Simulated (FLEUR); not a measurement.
Input and output of a self-consistent single point for Bi (R-3m, 2 atoms in the cell) (FLEUR).

Level of theory: PBEsol, all-electron FLAPW (FLEUR), scalar-relativistic valence.

The change in words: lattice scaled by 0.98; Kmax: 3.8 1/bohr → 2.82 1/bohr; Gmax: 15.2 1/bohr → 11.3 1/bohr; GmaxXC: 15.2 1/bohr → 11.3 1/bohr. Reference geometry:
```
Bi
1.0
    4.14499    -2.26363     0.00000
    4.14499     2.26363     0.00000
    2.90880     0.00000     3.72073
Bi
2
Direct
  0.23824   0.23824   0.23824
  0.76600   0.76600   0.76600
```

Reference input (self-consistent single point, DFT, PBEsol, all-electron FLAPW (FLEUR), scalar-relativistic valence): Kmax = 3.8 1/bohr; GmaxXC = 15.2 1/bohr; xcFunctional = PBEs; jspins = 1; l_soc = F; mode = hist; fermiSmearingEnergy = 0.00367493 Htr; mesh (inpgen div1-3) = 3 3 3; inpgen gamma flag = false; Gmax = 15.2 1/bohr; numbands = 0; maxIterBroyd = 40. This run's input differs from it in these lines:

```diff
@@ -3,5 +3,5 @@
 &input film=f /
-7.8328961703 -4.2776309918 -0.0000003339
-7.8328961703 4.2776309918 -0.0000003339
-5.4968350052 0.0000000000 7.0311588122
+7.6762379810 -4.1920785925 -0.0000007095
+7.6762379810 4.1920785925 -0.0000007095
+5.3868980620 0.0000000000 6.8905356639
 1.0
@@ -24,3 +24,3 @@
    <calculationSetup>
-      <cutoffs Kmax="3.8" Gmax="15.2" GmaxXC="15.2" numbands="0"/>
+      <cutoffs Kmax="2.82" Gmax="11.3" GmaxXC="11.3" numbands="0"/>
       <scfLoop itmax="60" minDistance="0.00001" maxIterBroyd="40" imix="Anderson" alpha="0.05" precondParam="0.0" spinf="2.0"/>
@@ -44,5 +44,5 @@
          <bravaisMatrix>
-            <row-1>    7.8328961702999997    -4.2776309917999997    -0.0000003339000000</row-1>
-            <row-2>    7.8328961702999997     4.2776309917999997    -0.0000003339000000</row-2>
-            <row-3>    5.4968350052000003     0.0000000000000000     7.0311588122000002</row-3>
+            <row-1>    7.6762379809999999    -4.1920785924999997    -0.0000007095000000</row-1>
+            <row-2>    7.6762379809999999     4.1920785924999997    -0.0000007095000000</row-2>
+            <row-3>    5.3868980620000002     0.0000000000000000     6.8905356638999997</row-3>
          </bravaisMatrix>
```

Output, abridged:

```
 Iteration:     1   Distance:       5.86646336 me/bohr^3
 Iteration:     2   Distance:       5.53529707 me/bohr^3
 Iteration:     3   Distance:       1.16597726 me/bohr^3
 Iteration:     4   Distance:       0.18583599 me/bohr^3
 Iteration:     5   Distance:       0.17505827 me/bohr^3
   [... 3 lines left out ...]
 Iteration:     9   Distance:       0.00168477 me/bohr^3
 Iteration:    10   Distance:       0.00110250 me/bohr^3
 Iteration:    11   Distance:       0.00018029 me/bohr^3
 Iteration:    12   Distance:       0.00000961 me/bohr^3
 Reset of history
 Run finished successfully
 Stop message:
   Structural relaxation: new displacements generated

[file out, last iteration]
             iter=     13
[...]
          total density-effective poten   -7.7211051998E+04
          total charge density-energy d   -7.8599028975E+02
 Updated energy parameters for spin:           1
[...]
 fermi energy and band-weighting factors:

[...]
FERMIE:
          first approx. to ef    (T=0)  :   0.230657 htr   (energy of the highest occ. eigenvalue)
          number of occ. states  (T=0)  :         90
          first approx. to seigv (T=0)  : -10.803236 htr
          sum of weights of occ. states :  15.000000
          sum of semicore charge        :   0.000000 e
FERHIS:  Fermi-Energy by histogram:
          bandgap                     :   0.051858 htr
   [... lines left out ...]
          charge neutrality (T=0)     :   0.000000    (zero if the highest occ. eigenvalue is "entirely" occupied)
     EF_NEWTON:  Adjust Fermi-Energy by Newton-Method.
 Direct bandgap for spin            1 :    5.1857825176255534E-002  Htr
   [... lines left out ...]
 ---->    (input%tkb*entropy) TS=              0.0000300677 htr
 ---->    free energy=                    -43151.6552791402 htr
      extrapolation for T->0
 ---->    total electron energy=          -43151.6552641063 htr
 ***** TOTAL FORCES ON ATOMS *****
 TOTAL FORCE FOR ATOM TYPE=  1  X=  4.897   Y=  0.000   Z=  1.627
                       FX_TOT= 0.001349 FY_TOT= 0.000000 FZ_TOT= 0.000448
```

The run converged in 12 iterations. FLEUR gives forces in its relaxation mode, with a further iteration, so its stop message speaks of a relaxation. Against the reference run the free energy rises by 371 meV/atom, the largest force goes from 0.182 to 0.073 eV/Å and the gap on the mesh goes from 1.301 to 1.411 eV. Bismuth is a semimetal: this gap only shows that the coarse 3 × 3 × 3 mesh misses the band edges. The energy difference mixes the compression with the lower cutoffs, so it isn't the cost of compressing the crystal.

The starting cell has typed, rounded lattice constants, without a prior relaxation at this level. Its lattice was rescaled by up to half a per cent. One atom was moved a little off its site on purpose. For this run, on top of that: lattice scaled by 0.98. Spin-orbit coupling is off. Values depend on the basis (sphere radii, cutoffs, local orbitals), which need not be converged.
